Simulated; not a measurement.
A 49-atom cell of Cl interstitial in hcp Ru, charge 0, off equilibrium (a step of a relaxation). Method: PBE, PAW (plane waves to 420 eV). 4×4×4 shifted k-points, no spin polarisation. The relaxation began from host sites. No random moves were made, so the site's symmetry is held. Other starts of this defect can end lower.

```
49
Lattice="8.164 0.000 0.000 0.000 9.427 0.000 0.000 0.000 8.586" Properties=species:S:1:pos:R:3 pbc="T T T"
Ru    -0.043     1.592     1.028
Ru     0.001     3.139     3.219
Ru     1.112     0.631     3.072
Ru     1.311     3.970     1.033
Ru    -0.015     1.566     5.400
Ru    -0.018     3.155     7.509
Ru     1.306     0.751     7.596
Ru     1.355     3.949     5.396
Ru    -0.018     6.284     1.061
Ru    -0.016     7.808     3.218
Ru     1.324     5.546     3.220
Ru     1.348     8.578     1.028
Ru    -0.006     6.282     5.368
Ru    -0.014     7.840     7.500
Ru     1.355     5.517     7.503
Ru     1.346     8.626     5.396
Ru     2.721     1.574     1.078
Ru     2.721     3.455     3.073
Ru     4.331     0.631     3.072
Ru     4.131     3.970     1.033
Ru     2.721     1.573     5.754
Ru     2.721     3.213     7.596
Ru     4.137     0.751     7.596
Ru     4.088     3.949     5.396
Ru     2.721     6.285     1.057
Ru     2.721     7.868     3.212
Ru     4.119     5.546     3.220
Ru     4.095     8.578     1.028
Ru     2.721     6.293     5.365
Ru     2.721     7.835     7.505
Ru     4.088     5.517     7.503
Ru     4.097     8.626     5.396
Ru     5.486     1.592     1.028
Ru     5.441     3.139     3.219
Ru     6.803     0.817     3.230
Ru     6.803     3.933     1.064
Ru     5.458     1.566     5.400
Ru     5.461     3.155     7.509
Ru     6.803     0.775     7.498
Ru     6.803     3.922     5.370
Ru     5.460     6.284     1.061
Ru     5.459     7.808     3.218
Ru     6.803     5.465     3.218
Ru     6.803     8.634     1.047
Ru     5.449     6.282     5.368
Ru     5.456     7.840     7.500
Ru     6.803     5.493     7.510
Ru     6.803     8.636     5.363
Cl     2.721     1.582     3.752
```

### Question
Which atoms (counted from 1) feel the largest forces, and how much energy is released by the end of this relaxation?

### Answer

```csv
atom,Fx,Fy,Fz,size (eV/Å)
Ru3,-2.04,-1.31,-1.12,2.67
Ru19,2.04,-1.31,-1.12,2.67
Ru18,0.00,2.40,-1.06,2.63
Ru21,0.00,-0.03,2.39,2.39
Cl49,0.00,0.20,0.91,0.94
```
Relaxation lowers the energy by 0.48 eV.
